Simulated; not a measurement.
A periodic model of liquid or glassy (it is in mid-quench) In16Zn8O32: The frame is taken from the quench, at a set temperature of 1667 K (mean kinetic temperature of the ramp that ends there 1801 K), run with the CHGNet potential and a short-range wall. O atoms were pushed apart under 1.9 Å during the dynamics, to hinder bonds among them. The volume is set by the preparation, not predicted. It is a model cell: composition and starting density were chosen by hand, and all elements were melted together. Levels lie close to the Fermi energy in this frame, and no moments were tried. The stretch lasted under a few ps.

```yaml
crystal:
  lattice:
    - [9.36749, 0.00000, 0.00000]
    - [0.00000, 9.36749, 0.00000]
    - [0.00000, 0.00000, 9.36749]
  atoms:
    - { symbol: In, position: [0.96237, 0.21090, 0.52361] }
    - { symbol: In, position: [0.47196, 0.30067, 0.99453] }
    - { symbol: In, position: [0.21240, 0.17787, 0.11729] }
    - { symbol: In, position: [0.90834, 0.35495, 0.17997] }
    - { symbol: In, position: [0.60486, 0.10581, 0.64622] }
    - { symbol: In, position: [0.22775, 0.64720, 0.93901] }
    - { symbol: In, position: [0.65195, 0.66991, 0.12993] }
    - { symbol: In, position: [0.49286, 0.73231, 0.78262] }
    - { symbol: In, position: [0.46636, 0.77945, 0.46724] }
    - { symbol: In, position: [0.12742, 0.34282, 0.82189] }
    - { symbol: In, position: [0.76426, 0.45493, 0.77271] }
    - { symbol: In, position: [0.61044, 0.44248, 0.41368] }
    - { symbol: In, position: [0.16324, 0.97175, 0.76796] }
    - { symbol: In, position: [0.34117, 0.17777, 0.44675] }
    - { symbol: In, position: [0.82105, 0.82066, 0.83626] }
    - { symbol: In, position: [0.21254, 0.54041, 0.31496] }
    - { symbol: Zn, position: [0.91484, 0.99101, 0.14932] }
    - { symbol: Zn, position: [0.66656, 0.04989, 0.34099] }
    - { symbol: Zn, position: [0.81788, 0.16380, 0.90068] }
    - { symbol: Zn, position: [0.40284, 0.92539, 0.14647] }
    - { symbol: Zn, position: [0.34211, 0.42246, 0.61498] }
    - { symbol: Zn, position: [0.05175, 0.61513, 0.55438] }
    - { symbol: Zn, position: [0.84017, 0.83312, 0.50586] }
    - { symbol: Zn, position: [0.11433, 0.85141, 0.32351] }
    - { symbol: O, position: [0.23622, 0.68684, 0.16107] }
    - { symbol: O, position: [0.39082, 0.37674, 0.35016] }
    - { symbol: O, position: [0.79700, 0.14555, 0.16067] }
    - { symbol: O, position: [0.46269, 0.12682, 0.12826] }
    - { symbol: O, position: [0.31273, 0.91755, 0.37196] }
    - { symbol: O, position: [0.53144, 0.59608, 0.58598] }
    - { symbol: O, position: [0.06806, 0.30450, 0.34952] }
    - { symbol: O, position: [0.09399, 0.78296, 0.82471] }
    - { symbol: O, position: [0.18680, 0.40584, 0.10362] }
    - { symbol: O, position: [0.96588, 0.40594, 0.68520] }
    - { symbol: O, position: [0.47474, 0.27524, 0.63357] }
    - { symbol: O, position: [0.73008, 0.45855, 0.23461] }
    - { symbol: O, position: [0.94972, 0.02752, 0.85023] }
    - { symbol: O, position: [0.95772, 0.32299, 0.95536] }
    - { symbol: O, position: [0.16097, 0.16630, 0.61079] }
    - { symbol: O, position: [0.99825, 0.63250, 0.36866] }
    - { symbol: O, position: [0.52622, 0.02728, 0.45440] }
    - { symbol: O, position: [0.31342, 0.48472, 0.80715] }
    - { symbol: O, position: [0.73767, 0.22635, 0.45995] }
    - { symbol: O, position: [0.87198, 0.67231, 0.64967] }
    - { symbol: O, position: [0.77174, 0.81961, 0.06205] }
    - { symbol: O, position: [0.97547, 0.94594, 0.42221] }
    - { symbol: O, position: [0.25339, 0.60727, 0.54185] }
    - { symbol: O, position: [0.69410, 0.84693, 0.37441] }
    - { symbol: O, position: [0.62158, 0.90910, 0.75150] }
    - { symbol: O, position: [0.42480, 0.77420, 0.98831] }
    - { symbol: O, position: [0.50110, 0.63945, 0.27664] }
    - { symbol: O, position: [0.14011, 0.98789, 0.10606] }
    - { symbol: O, position: [0.24826, 0.16597, 0.87795] }
    - { symbol: O, position: [0.64500, 0.57651, 0.89384] }
    - { symbol: O, position: [0.34274, 0.85839, 0.66887] }
    - { symbol: O, position: [0.65272, 0.26189, 0.82542] }
```

Level of theory: PBE, scalar-relativistic without spin-orbit coupling (plane waves to 420 eV, PAW). Sampling: the zone centre alone; Fermi-Dirac width 0.1 eV; no spin polarisation. One k-point is coarse where levels lie close to the Fermi energy, as here: forces can move by some tenths of an eV/Å on a denser mesh.

Task: What static pressure (without the ions' kinetic part) does the frame have on this sampling and cutoff?

Result: -0.26 GPa

Task: Which atoms bear the largest forces, and how large is the r.m.s. force component?

Result: Zn18 (5.65 eV/Å along [0.68, 0.25, -0.69]), O41 (4.64 eV/Å along [-0.82, 0.09, 0.57]), O45 (3.67 eV/Å along [0.69, 0.60, -0.41]), O52 (3.28 eV/Å along [-0.57, -0.75, 0.33]), In3 (2.75 eV/Å along [0.09, 0.99, -0.06]), Zn22 (2.75 eV/Å along [-0.27, -0.06, 0.96]), In13 (2.67 eV/Å along [0.46, 0.88, -0.14]), O32 (2.66 eV/Å along [-0.39, -0.87, 0.31]). The r.m.s. component is 1.17 eV/Å.
